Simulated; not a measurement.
Start from YN in the rock salt structure (space group Fm-3m, No. 225; a = 4.9058 Å). Axes: x, y, z lie along the cube axes.

All numbers come from an electronic-structure code, PBE, PAW, cutoff 420 eV, spin-orbit coupling left out.

Perturbation: tensor shear ε_xy = −1.65 % (engineering shear γ = -0.0330); the atoms relax in the strained cell.

Problem. Predict the stress tensor and what it implies for the stiffness.

Solution. Stress of the strained cell less that of the base (GPa, compression positive):
```
   0.07    4.09    0.00
   4.09    0.07    0.00
   0.00    0.00   -0.10
```

Then −Δσ/γ with γ = 2ε = -0.0330 gives secant stiffness values (nonlinear terms included at this strain): C66 ≈ 124 GPa.

As a check, the harmonic strain energy −½ V₀ Δσ:ε is 6.2 meV/atom; the computed energy rise is 6.2 meV/atom.

No phonon test of stability was made.
